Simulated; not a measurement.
# ZrTeSe (P4/nmm, No. 129; start mp-1120787): properties by level of theory

```
level (code)     lattice constant a (Å)  lattice parameter c (Å)  bulk modulus (GPa)  cohesive energy (eV/atom)  band gap (eV)
---------------  ----------------------  -----------------------  ------------------  -------------------------  -------------
LDA                      4.280               (withheld)                64.8                 (withheld)           0.00
PBE                      4.600               (withheld)                57.3                 (withheld)           0.14
PBEsol              (withheld)                    7.526          (withheld)                 (withheld)           0.00
r²SCAN                   4.607                    7.211                58.8                 (withheld)           0.46
```

Q: What belongs in the gaps?

A: 
- LDA, lattice parameter c (Å): 7.493
- LDA, cohesive energy (eV/atom): 5.46
- PBE, lattice parameter c (Å): 7.247
- PBE, cohesive energy (eV/atom): 4.42
- PBEsol, lattice constant a (Å): 4.319
- PBEsol, bulk modulus (GPa): 63.5
- PBEsol, cohesive energy (eV/atom): 4.92
- r²SCAN, cohesive energy (eV/atom): 4.33

Computed values are for a static lattice. Levels without +SOC have no spin–orbit coupling; where heavier elements are present it shifts gaps, mostly down, and can invert bands. A gap of zero means that the bands touch or overlap; how far they overlap is not shown.  PBE, r²SCAN: the relaxation could not lower the start's symmetry, so the cell can be a saddle point above a distorted one. PBE and r²SCAN relax to a wider, flatter cell (a near 4.60 Å) than LDA and PBEsol (near 4.3 Å), so the levels' gaps and bulk moduli differ partly through the structure. Band gaps are at the PBEsol cell for LDA and PBEsol; PBE at the level's own equilibrium cell; r²SCAN at the level's own equilibrium cell. Cutoffs differ between the levels. The program's density-functional and Hartree–Fock values are scalar-relativistic unless marked +SOC, with PAW data made under PBE.

Caveats: the bulk modulus is −V dP/dV from two relaxed cells at ±2 % in volume (LDA, PBE, PBEsol, r²SCAN); the relaxation could not lower the start's symmetry, so the cell can be a saddle point above a distorted one (LDA, PBE, PBEsol, r²SCAN). The program's density-functional and Hartree–Fock values are scalar-relativistic unless marked +SOC, with PAW data made under PBE.

Static lattice: no zero-point or thermal effects.

A start named mp-… is a Materials Project structure, which can be a computed phase never made.
